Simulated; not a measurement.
Start of a relaxation of (Bi,La)2O2Se alloy cell BiLaO2Se (Bi2O2Se type start), prepared with a machine-learned potential:

```yaml
crystal:
  lattice:
    - [1.99156, -1.99156, -6.33685]
    - [-0.00032, -7.96379, -0.00089]
    - [-7.96379, -0.00032, 0.00089]
  atoms:
    - { symbol: La, position: [0.29769, 0.67491, 0.32509] }
    - { symbol: Bi, position: [0.30986, 0.67100, 0.82579] }
    - { symbol: Bi, position: [0.30986, 0.17421, 0.32900] }
    - { symbol: Bi, position: [0.30183, 0.17491, 0.82509] }
    - { symbol: La, position: [0.69707, 0.82654, 0.17346] }
    - { symbol: La, position: [0.71014, 0.82229, 0.67791] }
    - { symbol: La, position: [0.71014, 0.32209, 0.17771] }
    - { symbol: Bi, position: [0.69654, 0.32433, 0.67567] }
    - { symbol: Se, position: [0.99222, 0.51001, 0.48999] }
    - { symbol: Se, position: [0.99371, 0.50894, 0.00612] }
    - { symbol: Se, position: [0.99371, 0.99388, 0.49106] }
    - { symbol: Se, position: [0.98876, 0.99547, 0.00453] }
    - { symbol: O, position: [0.49880, 0.62219, 0.12082] }
    - { symbol: O, position: [0.50638, 0.61996, 0.62975] }
    - { symbol: O, position: [0.49385, 0.12965, 0.12161] }
    - { symbol: O, position: [0.50020, 0.12898, 0.62719] }
    - { symbol: O, position: [0.50638, 0.37025, 0.38004] }
    - { symbol: O, position: [0.50020, 0.37281, 0.87102] }
    - { symbol: O, position: [0.49880, 0.87918, 0.37781] }
    - { symbol: O, position: [0.49385, 0.87839, 0.87035] }
```

The numbers are results of PBE (plane waves to 420 eV, PAW), not measurements. Scalar-relativistic, without spin–orbit coupling. Its k-point mesh 4×3×3, Fermi–Dirac width 0.01 eV.

Held fixed: nothing of the cell; free forces relaxed under 0.03 eV/Å.

Task: What does it relax into, and how much energy is released?

Result: The energy falls by 0.046 eV, and the end has space group Cm, which the start had and the run cannot lower.

```yaml
crystal:
  lattice:
    - [1.99088, -1.99088, -6.30212]
    - [0.00088, -7.96639, 0.00117]
    - [-7.96639, 0.00088, -0.00117]
  atoms:
    - { symbol: La, position: [0.29812, 0.67489, 0.32511] }
    - { symbol: Bi, position: [0.31250, 0.67129, 0.82707] }
    - { symbol: Bi, position: [0.31250, 0.17293, 0.32871] }
    - { symbol: Bi, position: [0.30225, 0.17447, 0.82553] }
    - { symbol: La, position: [0.69827, 0.82624, 0.17376] }
    - { symbol: La, position: [0.71700, 0.82085, 0.67904] }
    - { symbol: La, position: [0.71700, 0.32096, 0.17915] }
    - { symbol: Bi, position: [0.69472, 0.32432, 0.67568] }
    - { symbol: Se, position: [0.98776, 0.50944, 0.49056] }
    - { symbol: Se, position: [0.99413, 0.50830, 0.00548] }
    - { symbol: Se, position: [0.99413, 0.99452, 0.49170] }
    - { symbol: Se, position: [0.98955, 0.99698, 0.00302] }
    - { symbol: O, position: [0.49793, 0.62207, 0.11945] }
    - { symbol: O, position: [0.50523, 0.61878, 0.63208] }
    - { symbol: O, position: [0.49077, 0.13159, 0.11974] }
    - { symbol: O, position: [0.49710, 0.13079, 0.62715] }
    - { symbol: O, position: [0.50523, 0.36792, 0.38122] }
    - { symbol: O, position: [0.49710, 0.37285, 0.86921] }
    - { symbol: O, position: [0.49793, 0.88055, 0.37793] }
    - { symbol: O, position: [0.49077, 0.88026, 0.86841] }
```
